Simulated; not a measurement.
**Pressure series in TaS2**

The reference is TaS2 in the CdI2 type structure (space group P-3m1, No. 164; a = 3.329 Å, c = 5.786 Å; layered, stacked along the Cartesian z axis).

Cell and atoms are relaxed at each pressure.

Levels (PAW, earlier PAW set): PBE-D3(BJ) (420 eV, no spin-orbit coupling); r2SCAN+rVV10 (500 eV, scalar-relativistic without spin-orbit coupling).

The base cell above is that of PBE-D3(BJ); each level relaxes its own structures.

```tsv
case	c/a ratio, PBE-D3(BJ)	c/a ratio, r2SCAN+rVV10
pressure −1 GPa	1.762	…
pressure 3 GPa	1.701	…
pressure 7 GPa	1.678	…
pressure 15 GPa	1.660	1.660
pressure 30 GPa	1.656	1.647
pressure 50 GPa	1.667	1.652
pressure 75 GPa	1.686	…
pressure 100 GPa	1.703	1.687
```

Q: What belongs in the blanks?

A: 
- pressure −1 GPa, c/a ratio, r2SCAN+rVV10: 1.808
- pressure 3 GPa, c/a ratio, r2SCAN+rVV10: 1.715
- pressure 7 GPa, c/a ratio, r2SCAN+rVV10: 1.685
- pressure 75 GPa, c/a ratio, r2SCAN+rVV10: 1.669

The two levels differ by at most about 0.046. They disagree on the order of pressure 50 GPa and pressure 15 GPa and of 2 more pairs.

Load acts through the strain it causes; cell and atoms are relaxed under it. Whether these cells are dynamically stable was not tested. No other phases were tried under pressure. All final runs are without spin polarisation. An odd electron count without spin: TaS2.
